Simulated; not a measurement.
A computed series for CsPbBr3: carrier doping

Take CsPbBr$_{3}$ in the cubic perovskite structure (space group Pm-3m, No. 221; a = 6.003 Å) as the base.

Carriers are added at fixed cell with a uniform background; the Fermi–Dirac width is that of 300 K.

Method: PBE, scalar-relativistic without spin-orbit coupling, earlier PAW set.

Notes on the quantities. Fermi level from band edge: Fermi level relative to the doped band's edge (positive inside the band; to 0.05 eV).

```json
[
 {"change": "undoped", "gap between the host's bands": "1.79 eV", "Fermi level from band edge": "–"},
 {"change": "electrons 2.0×10^21 cm⁻³", "gap between the host's bands": "1.83 eV", "Fermi level from band edge": "+0.55 eV"},
 {"change": "electrons 5.0×10^21 cm⁻³", "gap between the host's bands": "1.82 eV", "Fermi level from band edge": "+0.80 eV"},
 {"change": "holes 2.0×10^21 cm⁻³", "gap between the host's bands": "1.84 eV", "Fermi level from band edge": "+0.90 eV"},
 {"change": "holes 5.0×10^21 cm⁻³", "gap between the host's bands": "1.96 eV", "Fermi level from band edge": "+1.10 eV"}
]
```

Charged cell with a jellium background: band edges are those of the host's band count, energies are not comparable with the neutral cell, and many-body gap narrowing is missing. With Pb present, leaving out spin-orbit coupling can change the band edges. Whether these cells are dynamically stable was not tested. Many cubic perovskites are stable only at high temperature; tilts and polar distortions were not tested. This is not the structure that CsPbBr3 has at room temperature and ambient pressure.
